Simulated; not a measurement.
Consider this model of amorphous Mo30N15. The frame is taken from the quench, at a set temperature of 300 K (mean kinetic temperature of the stretch 355 K), run with the CHGNet potential and a short-range wall. N atoms were pushed apart under 1.9 Å during the dynamics, to hinder bonds among them. The volume is set by the preparation, not predicted. It is a model cell: composition and starting density were chosen by hand, and all elements were melted together. Formal charges leave 135 electrons over. Levels lie close to the Fermi energy in this frame, and no moments were tried. The stretch lasted under a few ps.

```
CELL_PARAMETERS angstrom
      8.32507     0.00000     0.00000
      0.00000     8.32507     0.00000
      0.00000     0.00000     8.32507
ATOMIC_POSITIONS crystal
  Mo 0.53223 0.42738 0.36050
  Mo 0.75505 0.13745 0.30712
  Mo 0.88249 0.80248 0.34719
  Mo 0.51127 0.09113 0.78577
  Mo 0.71093 0.60527 0.11144
  Mo 0.96105 0.34705 0.09041
  Mo 0.45021 0.99053 0.09160
  Mo 0.56331 0.80858 0.30663
  Mo 0.42564 0.09983 0.43233
  Mo 0.35564 0.64817 0.02622
  Mo 0.03673 0.72236 0.03164
  Mo 0.17161 0.94423 0.86764
  Mo 0.30400 0.29922 0.01765
  Mo 0.65284 0.32162 0.63927
  Mo 0.78209 0.95742 0.02475
  Mo 0.20367 0.33689 0.35246
  Mo 0.35065 0.55006 0.68919
  Mo 0.08517 0.02809 0.18134
  Mo 0.67728 0.64898 0.55290
  Mo 0.20259 0.66719 0.32078
  Mo 0.91550 0.45809 0.46461
  Mo 0.57916 0.76887 0.85152
  Mo 0.01804 0.72977 0.66244
  Mo 0.64194 0.28800 0.02333
  Mo 0.87544 0.16726 0.81506
  Mo 0.71446 0.97150 0.59428
  Mo 0.03484 0.05895 0.52631
  Mo 0.35179 0.83942 0.59382
  Mo 0.84670 0.51183 0.81332
  Mo 0.17757 0.28241 0.70796
  N  0.11423 0.84617 0.46252
  N  0.24087 0.85484 0.10896
  N  0.58389 0.52463 0.76385
  N  0.27515 0.06254 0.66504
  N  0.49286 0.46204 0.10671
  N  0.16927 0.49217 0.12610
  N  0.30811 0.14830 0.22256
  N  0.13407 0.50776 0.56762
  N  0.81865 0.73725 0.92137
  N  0.76451 0.39675 0.24830
  N  0.39335 0.33205 0.55485
  N  0.43731 0.64074 0.44945
  N  0.19286 0.66346 0.84207
  N  0.99143 0.22220 0.33537
  N  0.08994 0.17153 0.93937
```

The numbers are results of PBE, scalar-relativistic without spin-orbit coupling (plane waves to 420 eV, PAW), not measurements. Sampling: one k-point at (1/4, 1/4, 1/4); Fermi-Dirac width 0.1 eV; no spin polarisation, though the count of electrons is odd. One k-point is coarse where levels lie close to the Fermi energy, as here: forces can move by some tenths of an eV/Å on a denser mesh.

Problem. What static pressure (without the ions' kinetic part) does the frame have on this sampling and cutoff?

Solution. -2.39 GPa

Problem. Which atoms bear the largest forces, and how large is the r.m.s. force component?

Solution. Mo11 (2.95 eV/Å along [-0.63, -0.69, 0.35]), Mo4 (2.32 eV/Å along [-0.79, -0.37, 0.48]), N33 (1.95 eV/Å along [0.92, 0.19, -0.35]), Mo29 (1.83 eV/Å along [-0.85, -0.50, 0.13]), Mo18 (1.68 eV/Å along [-0.76, 0.54, 0.35]), Mo12 (1.63 eV/Å along [0.65, 0.72, -0.24]), Mo17 (1.42 eV/Å along [0.54, -0.24, 0.81]), Mo9 (1.35 eV/Å along [0.25, 0.94, 0.24]). The r.m.s. component is 0.68 eV/Å.
